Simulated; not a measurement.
Consider MoN in the NiAs type structure (space group P6_3/mmc, No. 194; a cell from a computed database, its experimental status unchecked).

```
CELL_PARAMETERS angstrom
      2.83048     0.00000     0.00000
     -1.41524     2.45126     0.00000
      0.00000     0.00000     5.63895
ATOMIC_POSITIONS crystal
  Mo 0.00000 0.00000 0.00000
  Mo 0.00000 0.00000 0.50000
  N  0.66667 0.33333 0.25000
  N  0.33333 0.66667 0.75000
```

The other end (x = 1) is MoSb in the NiAs type structure (space group P6_3/mmc, No. 194; a hypothetical phase, not in the database extracts checked): 19.16 Å³/atom, gap zero; this end may not be an ambient phase.

Computed with Kohn–Sham DFT with the PBEsol functional, run with PAW and 420 eV plane waves, spin-orbit coupling left out, earlier PAW set.

Base values:

* **Band gap**: zero

Perturbation: Sb replaces 66.7 % of the N, ordered in a cell of 12 atoms (starting symmetry Cm) and fully relaxed.

Starting cell:

```
Mo3Sb2N
1.0
   -3.33747     0.00000     0.00000
    1.66873    -2.89033    -6.64900
    0.00000    -5.78066     6.64900
Mo N Sb
6 2 4
Cartesian
  0.00000   0.00000   0.00000
  0.00000  -5.78066   0.00000
 -1.66873  -2.89033   0.00000
 -1.66873  -2.89033  -3.32450
  0.00000  -5.78066   3.32450
 -1.66873  -2.89033   3.32450
  0.00000  -7.70755   1.66225
 -1.66873  -4.81722   1.66225
  0.00000  -1.92689   1.66225
 -1.66873  -0.96344  -1.66225
 -1.66873  -6.74411  -1.66225
  0.00000  -3.85378  -1.66225
```

Task: Estimate the effect on the band gap.

Result: The band gap is still zero.

Task: What happens to the mixing energy?

Result: The mixing energy amounts to +0.05 eV/atom (to 0.01 eV only: unlike meshes or grids) (against an end that may be hypothetical).

Task: Predict the new deviation of the volume from the linear.

Result: The deviation of the volume from the linear (Vegard-type) interpolation is +1.2 %.

These are small ordered cells, not random alloys; other orderings at the same x differ. Stability against distortions was not tested. The final runs are not spin-polarised.
